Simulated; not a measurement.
# Worked example: self-consistent single point of GaAs (F-43m, 2 atoms in the cell) in the unnamed code

Computed with PBE, PAW files (plane waves; the unnamed code).

This input was run:

Unnamed-code input:
```yaml
crystal:
  lattice:
    - [0.000000, 2.934604, 2.934604]
    - [2.934604, 0.000000, 2.934604]
    - [2.934604, 2.934604, 0.000000]
  atoms:
    - { symbol: Ga, position: [0.000000, 0.000000, 0.000000] }
    - { symbol: As, position: [0.250000, 0.250000, 0.250000] }
kpoints:
  mp_grid: { grid: [7, 7, 7] }
hamiltonian:
  xc: pbe
  pseudopotentials: { paw: { folder: ./paw }, kind: paw }
scf:
  occupations: { method: gaussian, width: 0.0147 Ry }
output:
  forces: true
  eigenvalues: true
  stress: true
```

Log, with long lists cut:

```
WARN basis.ecutwfc = 420 eV, the default
WARN dft: RAYON_NUM_THREADS=1 ignored (pool sized by the plan → 1); use --threads N
Pseudopotentials: kind: paw
Pseudopotential: Ga, paw, valence charge 13
Pseudopotential: As, paw, valence charge 15
Crystal: 2 atoms, lattice volume = 50.545 Å³
Basis set: ecut = 420 eV, 965 PW (Γ), exchange–correlation on 60×60×60 points (8 copies of the dense FFT grid, shifted against one another)
Bands: 18, of which v1, the nominal top of the filled ones, is band 14 counted from 1 (13 counted from 0)
Symmetry: 24 space group operations
Space group: F-43m (ITA 216), of the structure as read, at distance tolerance 3.7e-5 Å
k-points: 20 of 343 (time reversal used)
Initial density: superposition of atomic densities (chi_scale 0.1, normalization cell, long waves kept (reshape's long-wave potential 0.00 eV rms))
Initial wavefunctions: pseudopotential atomic-orbital guess
Eigensolver: davidson
Functional: x = pbe(κ = 0.804, μ = 0.2195149727645171), c = pbe(β = 0.06672455060314922)
SCF iter   1: F=—  HF=-8639.907545 eV  |F-HF|=—  |Δ(HF+E_count)|=         —  Δρ=4.00e-2  dr2=4.39e-1  ethr=3.10e-3  ⟨swp⟩=5.0  Hψ=1593  notcnv=0
all-band conjugate gradients solve this SCF's bands
preconditioner: auto → none
SCF iter   2: F=—  HF=-8639.843187 eV  |F-HF|=—  |Δ(HF+E_count)|=   6.44e-2  Δρ=1.69e-2  dr2=8.21e-2  ethr=1.57e-3  ⟨swp⟩=2.0  Hψ=598  notcnv=0
SCF iter   3: F=—  HF=-8639.839590 eV  |F-HF|=—  |Δ(HF+E_count)|=   3.60e-3  Δρ=6.10e-3  dr2=1.37e-2  ethr=2.93e-4  ⟨swp⟩=2.0  Hψ=620  notcnv=0
SCF iter   4: F=—  HF=-8639.829239 eV  |F-HF|=—  |Δ(HF+E_count)|=   1.04e-2  Δρ=8.01e-4  dr2=1.09e-4  ethr=4.90e-5  ⟨swp⟩=2.0  Hψ=541  notcnv=0
SCF iter   5: F=—  HF=-8639.829325 eV  |F-HF|=—  |Δ(HF+E_count)|=   8.62e-5  Δρ=2.40e-4  dr2=2.18e-5  ethr=3.88e-7  ⟨swp⟩=2.1  Hψ=638  notcnv=0
SCF iter   6: F=—  HF=-8639.829327 eV  |F-HF|=—  |Δ(HF+E_count)|=   1.29e-6  Δρ=6.39e-5  dr2=1.34e-6  ethr=7.78e-8  ⟨swp⟩=2.0  Hψ=641  notcnv=0
SCF iter   7: F=-8639.829327 eV  HF=-8639.829327 eV  |F-HF|=3.11e-8  |Δ(HF+E_count)|=   8.08e-8  Δρ=1.27e-5  dr2=5.22e-8  ethr=3.57e-10  ⟨swp⟩=3.5  Hψ=1743  notcnv=0
SCF 1 converged in 7 iterations: F = -8639.829327 eV  dr2 = 5.22e-8
SCF converged after 7 iterations
Free energy (F): -8639.829327 eV
Harris-Foulkes:  -8639.829327 eV  (|F-HF|=3.11e-8)
Internal energy: -8639.828100 eV  (E = F + TS)
E sigma→0 (E₀):  -8639.828714 eV
Entropy (-TS):   -0.001226 eV (-0.613 meV/atom)
Fermi energy:    6.602436 eV
--- Per-component energies (eV) ---
  E_band       = -353.329708
  E_kinetic    = 207.067982
  E_local      = -3819.874075  (includes V_loc(G=0)·N_el)
  E_nonlocal   = -486.759771
  E_hartree    = 2196.354671
  E_xc         = -132.559130
  E_vxc        = -128.132388  (∫ρ·V_xc dr)
  E_paw        = -4004.422775  (= ΣΔE_a)
  E_vpaw       = -518.340488  (= ΣTr[D̂ρ^β])
  E_aug_tail   = -0.000217  (compensation charges beyond the density's cutoff)
  E_ewald      = -2599.634787
  E_smearing   = -0.001226  (= −TS)
  E_closure    = -0.000000  (closes the sum)
  Σ components = -8639.829327   (vs F -8639.829327, Δ=0.00e0)
--- Forces (eV/Å), atoms counted from 1 ---
  atom   1  Ga    -0.00000000     0.00000000    -0.00000000
  atom   2  As    -0.00000000     0.00000000     0.00000000
  max |Σ_I F_I| component: 1.79e-17 eV/Å
--- Stress (GPa, compression-positive) ---
       -3.261147       0.000000      -0.000000
        0.000000      -3.261147       0.000000
        0.000000       0.000000      -3.261147
  P = ⅓ Tr σ = -3.2611 GPa (-32.611 kbar)
  The stress holds the Pulay correction. Without it, at fixed plane waves, as pw.x and ABINIT print it: P = -3.2916 GPa
--- Band table (eV; the first three rows and the last of 20) ---
  k-point 0: bands = ["-28.5195", "-28.5195", "-28.5195", "-28.5136", "-28.5136", "-8.1055", "-8.1055", "-8.1055", "-8.0508", "-8.0508", "-5.4617", "6.2297", "6.5177", "6.5177", "6.5177", "10.2145", "10.2145", "10.2145"]
  k-point 1: bands = ["-28.5195", "-28.5194", "-28.5194", "-28.5136", "-28.5136", "-8.1156", "-8.1024", "-8.1024", "-8.0509", "-8.0509", "-5.2616", "4.1785", "6.2696", "6.2696", "7.6695", "10.5903", "10.5903", "10.6540"]
  k-point 2: bands = ["-28.5194", "-28.5192", "-28.5192", "-28.5135", "-28.5135", "-8.1371", "-8.0964", "-8.0964", "-8.0502", "-8.0502", "-4.7237", "2.0831", "5.8411", "5.8411", "7.5328", "11.0713", "11.0713", "12.4882"]
  k-point 19: bands = ["-28.5195", "-28.5190", "-28.5185", "-28.5136", "-28.5132", "-8.1697", "-8.0846", "-8.0763", "-8.0575", "-8.0478", "-3.4501", "0.3850", "3.2515", "4.1504", "9.6675", "11.3721", "12.1929", "13.0052"]
```

The run converged in 7 iterations.

The starting cell comes from a database of computed structures (which also holds hypothetical and non-ambient phases and stackings), without a prior relaxation at this level. Its lattice was rescaled by a random factor within 2.5 % of one. With a pressure of about -3 GPa the cell is away from its equilibrium volume at this level. The unnamed code's pressure includes its estimate of the finite-basis (Pulay) stress. The run gives no clean gap (levels at the Fermi energy touch, overlap or are partly filled at this smearing), which alone does not show that the compound is a metal.
